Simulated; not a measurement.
# Ca2ZnN2 (I4/mmm, No. 139)

Calculation: dielectric-dependent PBEsol hybrid (plane waves, PAW).

Run with plane-wave cutoff 460 eV, 8×8×8 k mesh, Fermi–Dirac smearing 0.01 eV, scalar-relativistic PAW data made under PBE.

Cell: relaxed with PBEsol: a = b = 3.545 Å, c = 12.428 Å, α = β = γ = 90.00°.

| Item | Result |
|---|---|
| band gap | 1.64 eV (indirect) |
| smallest direct gap on the k points sampled | 2.04 eV |

Note: cell and atoms aren't relaxed at this level (largest force component 0.17 eV/Å, pressure -0.2 GPa).

Static lattice: no zero-point or thermal effects.

It cost roughly 13 core-minutes of CPU time.
